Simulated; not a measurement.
The reference is KMgF3 in the cubic perovskite structure (space group Pm-3m, No. 221; a = 3.991 Å). Axes: x, y, z lie along the cube axes.

Method: PBEsol/PAW, spin-orbit coupling left out.

It is then changed as follows: tensor shear ε_xy = +1.00 % (engineering shear γ = 0.0200); the atoms relax in the strained cell.

**Question.** Predict the stress tensor and what it implies for the stiffness.

**Answer.** Stress of the strained cell less that of the base (GPa, compression positive):
```
   0.02   -0.91    0.00
  -0.91    0.02    0.00
   0.00    0.00    0.01
```

Then −Δσ/γ with γ = 2ε = 0.0200 gives relaxed-ion elastic constants: C66 ≈ 45 GPa.

Stability against distortions was not tested.
